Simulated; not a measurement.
The parent structure is InCuS2 in the chalcopyrite structure (space group I-42d, No. 122; a = 5.5770 Å, c = 11.2344 Å). Axes: x, y, z lie along a, b, c of the conventional cell.

(Cell as relaxed with PBE.)

Levels (PAW): PBE (420 eV, without spin-orbit coupling); r2SCAN (500 eV, scalar-relativistic without spin-orbit coupling).

Each level relaxes its own structure.

```
base                      PBE    r2SCAN
-------------------  --------  --------
volume per atom      21.84 Å³  21.21 Å³
lattice parameter a   5.577 Å   5.522 Å
band gap                 zero   0.36 eV
```

Now apply this change: the symmetric strain tensor [-0.0003 0.0028 0.0000; 0.0028 -0.0065 0.0140; 0.0000 0.0140 -0.0086]; the atoms relax in the strained cell.

```tsv
quantity	PBE	r2SCAN
band gap	zero	0.37 eV
shortest interatomic distance	2.312 Å	2.296 Å
largest internal atomic displacement	0.023 Å	0.025 Å
```

They disagree on the band gap; PBE's shortest interatomic distance lies 0.016 Å above r2SCAN's (0.7 %). Neither level is exact; r2SCAN is the comparison here, not a measurement.

Stability against distortions was not tested. The final runs are not spin-polarised. Gaps under 0.05 eV, about the width of the smearing, are given as zero. A zero or small gap of InCuS2 can be the functional's error rather than a property of the material.
